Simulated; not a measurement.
**ZnInGaO4: response to strain**

The reference is an ordered model of layered ZnInGaO₄ (space group R3m, No. 160): Ga and Zn have separate layers here, while in the real crystal they share one kind of site at random.

```xyz
7
Lattice="1.6555 0.9558 8.5874 -1.6555 0.9558 8.5874 0.0000 -1.9116 8.5874" Properties=species:S:1:pos:R:3 pbc="T T T"
In     0.0000     0.0000    25.6832
Ga     0.0000     0.0000     5.4847
Zn     0.0000     0.0000    20.1271
O      0.0000     0.0000     3.5170
O      0.0000     0.0000    22.6441
O      0.0000     0.0000     7.4355
O      0.0000     0.0000    18.1573
```

Cartesian axes are those of the cell as printed.

Strains are applied to the cell and any free atomic positions relax; under biaxial strain the out-of-plane vector relaxes too.

Level of theory: r2SCAN/PAW, without spin-orbit coupling, earlier PAW set.

Notes on the quantities. in-plane stress: mean in-plane stress (compression positive).

```tsv
variant	volume per atom	in-plane stress
base	11.65 Å³	–
biaxial strain +0.38 %, plane normal [001], relaxed out of plane	11.69 Å³	(withheld)
biaxial strain +0.69 %, plane normal [001], relaxed out of plane	11.73 Å³	-1.9 GPa
biaxial strain +1.00 %, plane normal [001], relaxed out of plane	11.77 Å³	(withheld)
isotropic strain +0.84 %	11.94 Å³	–
```

Question: Complete the table.

Answer: 
- biaxial strain +0.38 %, plane normal [001], relaxed out of plane, in-plane stress: -1.1 GPa
- biaxial strain +1.00 %, plane normal [001], relaxed out of plane, in-plane stress: -2.7 GPa

No phonon test of stability was made.
